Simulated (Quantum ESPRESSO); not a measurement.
## Input and output of a self-consistent single point for Ga₂O₃ (C2/m, 10 atoms in the cell) (Quantum ESPRESSO)

Computed with PBE, PseudoDojo standard norm-conserving (PBE) pseudopotentials (plane waves; Quantum ESPRESSO).

Input:

```fortran
&CONTROL
   calculation = 'scf'
   prefix = 'pwscf'
   outdir = './tmp'
   pseudo_dir = './'
   tprnfor = .true.
   tstress = .true.
/
&SYSTEM
   ibrav = 0
   nat = 10
   ntyp = 2
   ecutwfc = 85
   occupations = 'fixed'
   nbnd = 52
/
&ELECTRONS
   conv_thr = 1.0d-10
   mixing_beta = 0.7
/
ATOMIC_SPECIES
Ga    69.7230  Ga.upf
O     15.9990  O.upf
ATOMIC_POSITIONS {crystal}
Ga    0.34116000    0.34116000    0.68527000
Ga    0.65884000    0.65884000    0.31473000
Ga    0.90953000    0.90953000    0.20521000
Ga    0.09047000    0.09047000    0.79479000
O     0.50353000    0.50353000    0.74334000
O     0.49647000    0.49647000    0.25666000
O     0.82663000    0.82663000    0.43677000
O     0.17337000    0.17337000    0.56323000
O     0.16450000    0.16450000    0.10915000
O     0.83550000    0.83550000    0.89085000
K_POINTS {automatic}
5 5 3  0 0 0
CELL_PARAMETERS {angstrom}
   6.14023500    -1.52378500     0.00000000
   6.14023500     1.52378500     0.00000000
  -1.38412700     0.00000000     5.65035000
```

The program printed (abridged):

```
     Message from routine setup:
     using ibrav=0 with symmetry is DISCOURAGED, use correct ibrav instead
     G-vector sticks info
     --------------------
     sticks:   dense  smooth     PW     G-vecs:    dense   smooth      PW
     Sum        1805    1805    549                75473    75473   12459

     bravais-lattice index     =            0
     lattice parameter (alat)  =      11.9553  a.u.
     unit-cell volume          =     713.5274 (a.u.)^3
     number of atoms/cell      =           10
     number of atomic types    =            2
     number of electrons       =        88.00
     number of Kohn-Sham states=           52
     kinetic-energy cutoff     =      85.0000  Ry
     charge density cutoff     =     340.0000  Ry
     scf convergence threshold =      1.0E-10
     mixing beta               =       0.7000
     number of iterations used =            8  plain     mixing
     Exchange-correlation= PBE
                           (   1   4   3   4   0   0   0)

     crystal axes: (cart. coord. in units of alat)
               a(1) = (   0.970560  -0.240858   0.000000 )
               a(2) = (   0.970560   0.240858   0.000000 )
               a(3) = (  -0.218783   0.000000   0.893126 )

     reciprocal axes: (cart. coord. in units 2 pi/alat)
               b(1) = (  0.515166 -2.075911  0.126197 )
               b(2) = (  0.515166  2.075911  0.126197 )
               b(3) = ( -0.000000  0.000000  1.119662 )

     ./Ga.upf
     Pseudo is Norm-conserving + core correction, Zval = 13.0
     Using radial grid of 1902 points,  6 beta functions with:

     ./O.upf
     Pseudo is Norm-conserving + core correction, Zval =  6.0
     Using radial grid of  936 points,  5 beta functions with:

     atomic species   valence    mass     pseudopotential
     Ga               13.00    69.72300     Ga( 1.00)
     O                 6.00    15.99900     O ( 1.00)

      4 Sym. Ops., with inversion, found

   Cartesian axes

     site n.     atom                  positions (alat units)
         1        Ga     tau(   1) = (   0.5123073   0.0000000   0.6120327  )
         2        Ga     tau(   2) = (   1.2100304   0.0000000   0.2810937  )
         3        Ga     tau(   3) = (   1.7206110   0.0000000   0.1832785  )
         4        Ga     tau(   4) = (   0.0017267   0.0000000   0.7098479  )
         5        O      tau(   5) = (   0.8147824   0.0000000   0.6638965  )
         6        O      tau(   6) = (   0.9075554   0.0000000   0.2292298  )
         7        O      tau(   7) = (   1.5090308   0.0000000   0.3900908  )
         8        O      tau(   8) = (   0.2133070   0.0000000   0.5030356  )
         9        O      tau(   9) = (   0.2954342   0.0000000   0.0974847  )
        10        O      tau(  10) = (   1.4269035   0.0000000   0.7956416  )

     number of k points=    24
                       cart. coord. in units 2pi/alat
        k(    1) = (   0.0000000   0.0000000   0.0000000), wk =   0.0266667
        k(    2) = (   0.0000000   0.0000000   0.3732208), wk =   0.0533333
        k(    3) = (   0.1030333   0.4151822   0.0252393), wk =   0.1066667
   [... 21 lines left out ...]

     Dense  grid:    75473 G-vectors     FFT dimensions: (  72,  72,  72)

     Initial potential from superposition of free atoms

     starting charge      87.9893, renormalised to      88.0000

     Self-consistent Calculation

     iteration #  1     ecut=    85.00 Ry     beta= 0.70
     Davidson diagonalization with overlap
     ethr =  1.00E-02,  avg # of iterations =  3.0

     total energy              =    -809.55524651 Ry
     estimated scf accuracy    <       2.31652859 Ry

     iteration #  2     ecut=    85.00 Ry     beta= 0.70
     Davidson diagonalization with overlap
     ethr =  2.63E-03,  avg # of iterations =  2.1

     total energy              =    -810.22976115 Ry
     estimated scf accuracy    <       2.06917718 Ry

     iteration #  3     ecut=    85.00 Ry     beta= 0.70
     Davidson diagonalization with overlap
     ethr =  2.35E-03,  avg # of iterations =  2.0

     total energy              =    -810.60165534 Ry
     estimated scf accuracy    <       0.01550555 Ry

   [... 8 blocks of this kind left out ...]

     iteration # 12     ecut=    85.00 Ry     beta= 0.70
     Davidson diagonalization with overlap
     ethr =  7.47E-12,  avg # of iterations =  2.4

     total energy              =    -810.60980594 Ry
     estimated scf accuracy    <          9.0E-10 Ry

     iteration # 13     ecut=    85.00 Ry     beta= 0.70
     Davidson diagonalization with overlap
     ethr =  1.03E-12,  avg # of iterations =  2.0

     End of self-consistent calculation

          k = 0.0000 0.0000 0.0000 (  9429 PWs)   bands (ev):

    -9.9344  -8.7868  -8.7709  -8.6705  -8.1957  -8.1872  -4.2087  -4.1632
    -4.1584  -4.1095  -4.0044  -3.9890  -3.9860  -3.9749  -3.9209  -3.8159
    -3.8040  -3.7976  -3.7534  -3.7495  -3.7487  -3.7158  -3.6970  -3.5838
    -3.4174  -3.3736   1.9068   2.9723   4.1241   4.7397   5.3957   6.2393
     6.3325   6.6733   6.8946   6.9920   7.2324   7.2913   7.9134   8.1775
     8.1928   8.3983   8.5922   8.8593  11.2178  14.5086  15.5494  15.5842
    16.6391  17.5689  18.1828  18.3258

          k = 0.0000 0.0000 0.3732 (  9460 PWs)   bands (ev):

    -9.7607  -9.0793  -8.7813  -8.5565  -8.2787  -8.1437  -4.1813  -4.1657
    -4.1604  -4.1128  -4.1019  -4.0402  -3.9608  -3.9352  -3.9171  -3.8511
    -3.8414  -3.8003  -3.7857  -3.7456  -3.7455  -3.6945  -3.6880  -3.5640
    -3.5192  -3.1353   2.3759   3.3164   3.7400   4.7251   5.6289   6.2838
     6.2862   6.6490   6.7966   6.8991   6.9827   7.2941   7.5240   7.7356
     8.2161   8.3286   8.3294   8.6024  12.6408  14.4762  15.3472  15.8718
    16.5199  17.0787  18.4160  18.7112

   [... 22 blocks of this kind left out ...]

     highest occupied, lowest unoccupied level (ev):     8.8593   11.2178

!    total energy              =    -810.60980594 Ry
     estimated scf accuracy    <          4.5E-11 Ry

     The total energy is the sum of the following terms:
     one-electron contribution =    -259.58544287 Ry
     hartree contribution      =     211.03555666 Ry
     xc contribution           =    -218.61912842 Ry
     ewald contribution        =    -543.44079131 Ry

     convergence has been achieved in  13 iterations

     Forces acting on atoms (cartesian axes, Ry/au):

     atom    1 type  1   force =     0.00083330    0.00000000    0.00138267
     atom    2 type  1   force =    -0.00083330   -0.00000000   -0.00138267
     atom    3 type  1   force =     0.00049218    0.00000000   -0.00048332
     atom    4 type  1   force =    -0.00049218    0.00000000    0.00048332
     atom    5 type  2   force =    -0.00025007   -0.00000000   -0.00051689
     atom    6 type  2   force =     0.00025007   -0.00000000    0.00051689
     atom    7 type  2   force =     0.00031495    0.00000000    0.00065411
     atom    8 type  2   force =    -0.00031495    0.00000000   -0.00065411
     atom    9 type  2   force =     0.00532042    0.00000000    0.00054714
     atom   10 type  2   force =    -0.00532042    0.00000000   -0.00054714

     Total force =     0.008068     Total SCF correction =     0.000033

          total   stress  (Ry/bohr**3)                   (kbar)     P=       64.27
   0.00042744   0.00000000   0.00000671           62.88        0.00        0.99
   0.00000000   0.00045573   0.00000000            0.00       67.04        0.00
   0.00000671  -0.00000000   0.00042744            0.99       -0.00       62.88

   JOB DONE.
```

The run converged in 13 iterations.

The starting cell comes from a database of computed structures (which also holds hypothetical and non-ambient phases and stackings), without a prior relaxation at this level. With a pressure of about 6 GPa the cell is away from its equilibrium volume at this level.

Cost on one core of a shared machine: roughly 5 min.
